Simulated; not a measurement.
Take MgSe in the rock salt structure (space group Fm-3m, No. 225; a = 5.472 Å) as the base. Axes: x, y, z lie along the cube axes.

Computed with an electronic-structure code, r2SCAN, PAW, cutoff 500 eV, spin-orbit coupling left out.

Small strains at fixed cell, atoms relaxed; stresses less that of the base, compression positive, in the order xx, yy, zz, yz, xz, xy:

```tsv
strain tensor components (%)	stress (GPa)
0.00, 0.00, 0.00, 0.00, 0.00, -1.51	0.04, 0.04, -0.03, 0.00, 0.00, 1.47
0.00, 0.00, 0.42, 0.00, 0.00, 0.00	-0.15, -0.15, -0.51, 0.00, 0.00, 0.00
0.00, 0.00, -1.50, 0.00, 0.00, 0.00	0.57, 0.57, 2.05, 0.00, 0.00, 0.00
0.00, 0.00, 0.00, 0.72, 0.00, 0.00	-0.01, 0.01, 0.01, -0.70, 0.00, 0.00
```

Task: Extract the cubic elastic constants and what follows from them, and test mechanical stability.

Result: With σ_ii = C11 ε_ii + C12 (tr ε − ε_ii) and σ_ij = 2 C44 ε_ij (tension positive), least squares gives C11 ≈ 135 GPa, C12 ≈ 38 GPa and C44 ≈ 49 GPa (effective values at these finite strains: the 1.50% compression dominates the fit and stiffens C11, so at zero strain C11, and with it B and C′, is lower by more than rounding, and the Zener ratio somewhat higher). Then B = (C11 + 2 C12)/3 ≈ 70 GPa, C′ = (C11 − C12)/2 ≈ 49 GPa and the Zener ratio C44/C′ ≈ 1.0. The Born criteria for a cubic crystal are met. Phonon stability is a separate test, not made here.

Whether these cells are dynamically stable was not tested.
